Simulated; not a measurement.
Take BAs in the zinc blende structure (space group F-43m, No. 216; a = 4.768 Å) as the base.

Now apply this change: cell and atoms relaxed at a pressure of 0.9 GPa.

Levels (PAW): PBEsol (420 eV, scalar-relativistic without spin-orbit coupling); r2SCAN (500 eV, spin-orbit coupling left out).

The geometry is relaxed with PBEsol.

- PBEsol width of the top valence band = 5.31 eV
- PBEsol smallest direct gap = 3.26 eV
- PBEsol band gap = 1.08 eV

Predict the width of the top valence band, smallest direct gap and band gap from r2SCAN.

The width of the top valence band goes up by 0.20 eV, from 5.31 eV to 5.51 eV; the smallest direct gap rises by 0.20 eV, from 3.26 eV to 3.46 eV; the band gap rises by 0.287 eV, from 1.08 eV to 1.36 eV.

Single points use the geometry relaxed with PBEsol. Their cutoffs differ, which shifts pressures a little. Load acts through the strain it causes; cell and atoms are relaxed under it. No phonon test of stability was made.
